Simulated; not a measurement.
**Li on the 1x1 (100) surface of rock-salt MgO (cut with top plane Mg + O), one in a 2x2 cell, started at the site 'top Mg'**

Host crystal: rock-salt MgO, with a band gap (PBE, scalar-relativistic without spin-orbit coupling).

All values below come from PBE (plane waves to 420 eV, PAW).

Slab: 33 atoms, 6.4 Å thick at the start under the adsorbate (thin: gaps and levels are the slab's own); k 3x3x1, smearing 0.01 eV, dipole-corrected; 16 atoms held, the rest relaxed; held to the start's symmetry, so lower structures may exist; spin-polarised, ending with about 1.0 μB a cell; orders that need a larger cell were not tried, no spin-orbit, no U, no dispersion correction. At the end Li still sits over Mg, 3.31 Å away, which is too far to call a bond. In PBE this state lies 0.57 eV over the lowest of the starts that converged ('bridge Mg-O (span 2.1 Å)').

| Quantity | Result |
|---|---|
| adsorption energy against an atom of bcc Li | 1.47 eV |
| change of the step from the bottom to the top vacuum level, against the clean slab | 0.053 eV |
| energy released by relaxation | 0.092 eV |
| height of the binding atom over the mean of the host atoms within 0.3 Å of the top one | 3.272 Å |
| magnetic moment of the cell | 1.00 μB |
| nearest host atoms of the binding atom | Mg at 3.31 Å, O at 3.88 Å, O at 3.88 Å |
| largest move of a host atom | 0.02 Å |
| cost | around 6 core-minutes (rough) |

A negative adsorption energy means that the adsorbate is more stable on the surface than in its reference.
